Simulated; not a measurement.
## What biaxial strain −2.45 %, plane normal [111], relaxed out of plane does to AlP

The parent structure is AlP in the zinc blende structure (space group F-43m, No. 216; a = 5.508 Å). Axes: x, y, z lie along the cube axes.

Now apply this change: compressive biaxial strain of 2.45 % in the plane normal to [111], as in epitaxy on a mismatched substrate; the out-of-plane cell vector and the atoms relax.

Computed with PBE (PAW, no SOC). k-mesh 10×10×10 (Γ-centred); smearing 0.05 eV (Fermi–Dirac).

```json
[
 {"quantity": "volume per atom", "base": "20.88 Å³", "changed": "20.14 Å³", "shift": "-0.747 Å³"},
 {"quantity": "shortest interatomic distance", "base": "2.385 Å", "changed": "2.350 Å", "shift": "-0.035 Å"},
 {"quantity": "energy relative to the base (free energy F)", "base": "0 meV/atom", "changed": "+15 meV/atom", "shift": "+15 meV/atom"},
 {"quantity": "band gap", "base": "1.63 eV", "changed": "1.40 eV", "shift": "-0.23 eV"},
 {"quantity": "gap character", "base": "–", "changed": "indirect, Γ → F", "shift": "–"},
 {"quantity": "smallest direct gap", "base": "3.09 eV", "changed": "3.12 eV", "shift": "+0.03 eV"},
 {"quantity": "valence-band top at Γ (three highest levels, from the VBM)", "base": "0.00, 0.00, 0.00 eV", "changed": "0.00, 0.00, -0.34 eV", "shift": "–"},
 {"quantity": "valley order (the lowest conduction-band minima on the path, energy above the VBM, named in the base's zone)", "base": "X along ⟨100⟩ 1.63 eV; L along ⟨111⟩ 2.72 eV; Γ 3.09 eV", "changed": "X along [100] 1.40 eV; L along [1-11] 2.62 eV", "shift": "–"},
 {"quantity": "out-of-plane strain", "base": "–", "changed": "+1.33 %", "shift": "–"},
 {"quantity": "ratio −ε⊥/ε∥", "base": "–", "changed": "0.54", "shift": "–"},
 {"quantity": "mean in-plane stress (compression positive)", "base": "–", "changed": "+4.8 GPa", "shift": "–"}
]
```

Final structure (turned so that z lies along the plane normal):

```xyz
2
Lattice="3.7992 0.0000 0.0000 1.8996 3.2902 0.0000 1.8996 -1.0967 3.2221" Properties=species:S:1:pos:R:3 pbc="T T T"
P      3.7992     0.0000     2.3982
Al     0.0000     0.0000     0.0184
```

Cost of the whole job for the changed cell (relaxation, final SCF and bands): roughly 16 core-seconds.

Whether these cells are dynamically stable was not tested. Labels are those of the standard path for the cell's own space group.
